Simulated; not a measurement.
We look at the surface energy of the Ir(111) slab, the mean of its two faces. Reaction: 9 Ir (fcc) → cell A.

Cell A: a slab of Ir (fcc, Fm-3m) cut along (111), 9 atoms, hexagonal cell of 2.74 Å (6.5 Å²), symmetry P-3m1, 17.8 Å thick under 16 Å of vacuum, in-plane vectors held at the crystal's; planes from bottom to top: Ir × 9; all atoms within 0.5 Å of the crystal's sites, so no reconstruction; spin state with PBE: run without spin, k-point mesh 19×19×1.
```yaml
crystal:
  lattice:
    - [2.73774, 0.00000, 0.00000]
    - [1.36887, 2.37095, 0.00000]
    - [0.00000, 0.00000, 33.88286]
  atoms:
    - { symbol: Ir, position: [0.33333, 0.33333, 0.23772] }
    - { symbol: Ir, position: [0.66667, 0.66667, 0.30230] }
    - { symbol: Ir, position: [0.00000, 0.00000, 0.36790] }
    - { symbol: Ir, position: [0.33333, 0.33333, 0.43401] }
    - { symbol: Ir, position: [0.66667, 0.66667, 0.50000] }
    - { symbol: Ir, position: [0.00000, 0.00000, 0.56599] }
    - { symbol: Ir, position: [0.33333, 0.33333, 0.63210] }
    - { symbol: Ir, position: [0.66667, 0.66667, 0.69770] }
    - { symbol: Ir, position: [0.00000, 0.00000, 0.76228] }
```

Reference: Ir (fcc, Fm-3m), 1 atom in the cell, a perfect crystal on lattice vectors that match the other cells'; spin state with PBE: run without spin, k-point mesh 19×19×21 on the run's own vectors.

All numbers come from an electronic-structure code, plane waves with PAW, the program's default PAW set, cutoff 420 eV, 500 eV for r2SCAN. The structures are at rest with PBE, within the held lattices; other levels are single points on them. Neutral cells; Fermi-Dirac smearing of at most 0.10 eV in the solids, energies taken to zero width. The lattices are those relaxed with PBE, so at other levels the solids can be strained, which adds to the spread. A dispersion term (D3(BJ), or D4 for r2SCAN) was computed beside these levels and is taken off wherever the name lacks it. Nuclei at rest; no vibrational terms. The structures are the rest points that the relaxations reached, not proven lowest. Spin-orbit coupling is left out. Values are for these cell sizes.

### Question
Estimate the value that r2SCAN returns for this input.

### Answer
2.56 J/m², for 9 Ir (fcc) → cell A.

### Question
How does the value move with the functional and the dispersion term together?

### Answer
```json
[
 {"Level": "PBE+D3(BJ)", "value (J/m²)": "3.22", "less r2SCAN": "0.66"},
 {"Level": "r2SCAN+D4", "value (J/m²)": "2.92", "less r2SCAN": "0.36"}
]
```

These levels span 0.66 J/m², from r2SCAN (2.56) to PBE+D3(BJ) (3.22). That span isn't the functional's alone, since PBE+D3(BJ) holds a dispersion term and r2SCAN doesn't: D4 by itself raises the r2SCAN value by 0.36 J/m². Without its dispersion term, PBE lies below r2SCAN.
